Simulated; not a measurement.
Formation energy of the bound charge states of Sn_Al in corundum (start: the Al site; 120-site cell, 2×2×2 Γ-centred sampling) against the Fermi level, O-rich (Δμ(Al) = -7.45 eV, Δμ(Sn) = -4.88 eV, bounded by SnO2 (Pnnm); only phases computed here count, gases as isolated molecules at 0 K). Level of theory: PBE, PAW (plane waves to 420 eV).

Details: 120-site cell; 2×2×2 Γ-centred k-points; host gap 5.85 eV; charged states image-corrected; no spin–orbit coupling; not converged in cell size; flagged in the runs: a host whose relaxation on this sampling wasn't shown to rest, a strain field that reaches the edge of the cell.

```tsv
E_F − E_VBM (eV)	q = +1	q = 0	q = −1
0.00	0.16	4.59	8.94
0.73	0.89	4.59	8.21
1.46	1.62	4.59	7.48
2.19	2.35	4.59	6.75
2.92	3.08	4.59	6.02
3.66	3.81	4.59	5.29
4.39	4.55	4.59	4.55
5.12	5.28	4.59	3.82
5.85	6.01	4.59	3.09
```

Crossings of the lowest lines: (+1/−1) at 4.39 eV.
